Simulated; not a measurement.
Start of a relaxation of fcc Cu (1 1 1) on zinc-blende GaAs (1 1 1) (film strained to the substrate, faces as cut), prepared with a machine-learned potential:

```
CELL_PARAMETERS angstrom
      7.03696     0.00000     0.00755
     -3.51848     6.09419    -0.00666
     -2.02401    -0.85877    24.20277
ATOMIC_POSITIONS crystal
  As 0.22750 0.65035 0.03690
  As 0.63310 0.93725 0.03416
  As 0.29796 0.31515 0.03429
  As 0.48201 0.67616 0.17617
  As 0.13472 0.00711 0.16743
  As 0.80229 0.34677 0.16620
  As 0.85761 0.70325 0.30729
  As 0.52092 0.04066 0.30790
  As 0.18168 0.36494 0.31064
  As 0.23299 0.72452 0.44971
  As 0.89310 0.05077 0.44762
  As 0.57242 0.39245 0.44804
  Ga 0.78760 0.00223 0.13369
  Ga 0.45597 0.34149 0.13207
  Ga 0.14104 0.67365 0.13799
  Ga 0.17497 0.03502 0.27192
  Ga 0.84112 0.36191 0.27102
  Ga 0.50517 0.69426 0.27749
  Ga 0.54876 0.05012 0.40938
  Ga 0.21985 0.38142 0.41406
  Ga 0.89014 0.71813 0.40841
  Ga 0.93317 0.98981 0.54703
  Ga 0.60393 0.32936 0.54694
  Ga 0.23500 0.83766 0.54641
  Cu 0.00727 0.79355 0.62436
  Cu 0.71634 0.94454 0.62427
  Cu 0.44202 0.09235 0.62617
  Cu 0.16140 0.23630 0.62450
  Cu 0.87585 0.37103 0.62331
  Cu 0.58440 0.52485 0.62564
  Cu 0.29781 0.65612 0.62660
  Cu 0.13581 0.43107 0.70860
  Cu 0.85408 0.57558 0.70766
  Cu 0.56696 0.72039 0.70907
  Cu 0.28018 0.86295 0.70858
  Cu 0.99146 0.00200 0.70699
  Cu 0.70990 0.14887 0.70802
  Cu 0.42161 0.29262 0.70867
  Cu 0.25844 0.06006 0.79096
  Cu 0.97727 0.20436 0.79097
  Cu 0.68902 0.35085 0.79067
  Cu 0.40565 0.49366 0.79195
  Cu 0.12107 0.63577 0.79167
  Cu 0.83314 0.77677 0.79156
  Cu 0.55181 0.92540 0.79147
  Cu 0.39489 0.70291 0.87419
  Cu 0.09485 0.83365 0.87530
  Cu 0.81886 0.98263 0.87516
  Cu 0.52685 0.12443 0.87439
  Cu 0.24504 0.26019 0.87350
  Cu 0.94890 0.40393 0.87305
  Cu 0.67332 0.54990 0.87576
  Cu 0.51711 0.33258 0.96005
  Cu 0.21778 0.46759 0.95049
  Cu 0.94431 0.60923 0.96080
  Cu 0.67110 0.75219 0.95868
  Cu 0.35995 0.90594 0.95703
  Cu 0.07992 0.04250 0.95958
  Cu 0.78833 0.18111 0.95824
```

The numbers are results of PBE (plane waves to 420 eV, PAW), not measurements. No spin–orbit coupling; the runs are not spin-polarised. Its k-point mesh 4×4×1, Fermi–Dirac width 0.05 eV.

Held fixed: cell quantities a, b, gamma; free forces relaxed under 0.04 eV/Å.

Task: What does it relax into, and how much energy is released?

Result: The energy falls by 0.264 eV, and the end has space group P1.

```
CELL_PARAMETERS angstrom
      7.03695     0.00000     0.01452
     -3.51848     6.09419    -0.00685
     -2.00014    -0.84564    24.31445
ATOMIC_POSITIONS crystal
  As 0.22595 0.65598 0.03910
  As 0.64522 0.93996 0.03577
  As 0.28708 0.30466 0.03671
  As 0.47512 0.67376 0.17660
  As 0.13319 0.00521 0.16876
  As 0.80021 0.34154 0.16795
  As 0.84998 0.68888 0.30806
  As 0.51445 0.02517 0.30660
  As 0.17847 0.35416 0.30916
  As 0.23168 0.71380 0.44651
  As 0.88943 0.03728 0.44455
  As 0.56552 0.37640 0.44487
  Ga 0.78258 0.99778 0.13654
  Ga 0.45209 0.34120 0.13531
  Ga 0.13665 0.66854 0.13898
  Ga 0.16704 0.01747 0.27225
  Ga 0.83660 0.35331 0.27164
  Ga 0.50399 0.68336 0.27751
  Ga 0.54578 0.03842 0.40865
  Ga 0.21506 0.36811 0.41262
  Ga 0.88903 0.70546 0.40978
  Ga 0.93462 0.01901 0.54579
  Ga 0.59710 0.33358 0.54545
  Ga 0.24834 0.82553 0.54453
  Cu 0.00495 0.79737 0.61860
  Cu 0.71542 0.94475 0.62337
  Cu 0.44330 0.09386 0.62253
  Cu 0.16763 0.24572 0.62475
  Cu 0.88052 0.37636 0.62006
  Cu 0.58550 0.53069 0.62465
  Cu 0.30026 0.65587 0.62642
  Cu 0.13612 0.43499 0.70857
  Cu 0.85693 0.58119 0.70619
  Cu 0.56927 0.72406 0.70876
  Cu 0.28058 0.86943 0.70726
  Cu 0.99418 0.00432 0.70666
  Cu 0.71146 0.15463 0.70701
  Cu 0.42529 0.29397 0.70765
  Cu 0.26301 0.06920 0.79149
  Cu 0.97593 0.20688 0.79087
  Cu 0.69304 0.35620 0.79097
  Cu 0.40806 0.49696 0.79164
  Cu 0.12041 0.64059 0.79135
  Cu 0.83501 0.78076 0.79165
  Cu 0.55076 0.92790 0.79124
  Cu 0.39250 0.70439 0.87451
  Cu 0.10308 0.84425 0.87609
  Cu 0.81692 0.98425 0.87601
  Cu 0.53007 0.13032 0.87562
  Cu 0.24542 0.26896 0.87502
  Cu 0.95484 0.40788 0.87441
  Cu 0.67730 0.55443 0.87663
  Cu 0.51683 0.33559 0.96222
  Cu 0.22455 0.47433 0.95374
  Cu 0.94876 0.61771 0.96075
  Cu 0.66597 0.74609 0.95950
  Cu 0.36806 0.91636 0.95954
  Cu 0.07621 0.04067 0.96114
  Cu 0.79240 0.19284 0.96010
```
